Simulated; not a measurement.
**MgMn6Sn6 (space group P6/mmm, No. 191; ferromagnetic; a cell from a computed database, its experimental status unchecked)**

```
CELL_PARAMETERS angstrom
      5.36177     0.00000     0.00000
     -2.68089     4.64343     0.00000
      0.00000     0.00000     8.81990
ATOMIC_POSITIONS crystal
  Mg 0.00000 0.00000 0.00000
  Mn 0.00000 0.50000 0.24897
  Mn 0.00000 0.50000 0.75103
  Mn 0.50000 0.00000 0.24897
  Mn 0.50000 0.00000 0.75103
  Mn 0.50000 0.50000 0.24897
  Mn 0.50000 0.50000 0.75103
  Sn 0.00000 0.00000 0.32285
  Sn 0.00000 0.00000 0.67715
  Sn 0.66667 0.33333 0.00000
  Sn 0.33333 0.66667 0.00000
  Sn 0.66667 0.33333 0.50000
  Sn 0.33333 0.66667 0.50000
```

Level of theory: PBEsol (plane waves to 420 eV, PAW, no spin-orbit coupling). k-mesh 8×8×5 (Γ-centred); smearing 0.05 eV (Fermi–Dirac).

```json
{
 "volume_per_atom": "16.89 Å³",
 "density": "8.06 g/cm³",
 "band_gap": "zero",
 "magnetic_state": "ferromagnetic",
 "total_energy": "-4678.724 eV/atom (σ→0; compares only within this code and set-up)"
}
```

The magnetic state is the one reached from the starting moments; the real material's order can differ, and small cells can't hold many antiferromagnetic ones. Whether these cells are dynamically stable was not tested.

The program is a first-principles code.
